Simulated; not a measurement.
# Pulling apart bcc Mo on a (110) plane

A periodic column of 6 atoms of bcc Mo on a (110) plane, 13.4 Å high with a cross-section of 7.06 Å², is opened rigidly by δ between two planes (Mo and Mo) that lie 2.24 Å apart in the crystal; no atom relaxes. E is the energy per area over the closed crystal. It reaches 5.76 J/m² at δ = 3.5 Å and 5.819 J/m² at 7 Å, which is taken as W, the work of separation into unrelaxed faces. Rose's binding relation, made for metals, has E = W·[1 - (1 + t)·exp(-t)] with t = δ/λ, so each row gives a t, and t should be a line through zero in δ. At large t a small error in W moves t much: 1 % in W is about 0.05 at t = 3. Level of theory: PBE (plane waves to 420 eV, PAW). All rows share a 16×16×3 k mesh and Fermi-Dirac smearing of 0.1 eV (energies taken to zero smearing), without spin polarisation or spin-orbit coupling.

| δ (Å) | t | E (J/m²) |
|---|---|---|
| 0.30 | 0.49 | 0.516 |
| 0.45 | 0.75 | 1.007 |
| 0.60 | 1.01 | 1.551 |
| 0.80 | 1.35 | 2.280 |
| 1.00 | 1.70 | 2.954 |
| 1.70 | ? | ? |

### Question
Using a straight line, estimate the missing t at δ = 1.70 from the other rows, showing the fit.

### Answer
With u = δ - 0.63, the rows have u = -0.33000, -0.18000, -0.03000, 0.17000, 0.37000. Means: u 0, t 1.060. About the means, the sum of products is 0.53150 and the sum of squares of u is 0.30800; the slope is their ratio. Least squares gives t = 1.060 + 1.726·u. Residuals (row less fit): 0.000, 0.001, 0.002, -0.003, 0.001; standard error 0.002 (degrees of freedom: 3). The slope gives λ = 0.58 Å, and the line's value at δ = 0 is -0.03, where the relation has zero. The relation's largest opening stress is W/(e·λ) = 5.819/(2.718 × 0.58) × 10 = 37 GPa; the steepest step between computed openings has 36 GPa. At the withheld row, u = 1.07000, so t = 1.060 + 1.726 × 1.07000 = 2.907. The calculation gives 2.96, 0.053 above the prediction (2.1 % of the range of t in the table). The row lies outside the fitted rows, so this is an extrapolation.

 Openings of 0.15, 1.3, 2.2 and 2.8 Å were run too and aren't shown. Only series are tabulated where E rises all the way to W of 0.6 J/m² or more and the shown t lie near a line through zero, so the table doesn't show how often the relation holds.

In energy, the predicted t means E = 5.819 × [1 - (1 + 2.91)·exp(-2.91)] = 4.58 J/m², against 4.62 J/m² from the run.

Each row is one calculation, so residuals can be the form's limits or numerical noise.
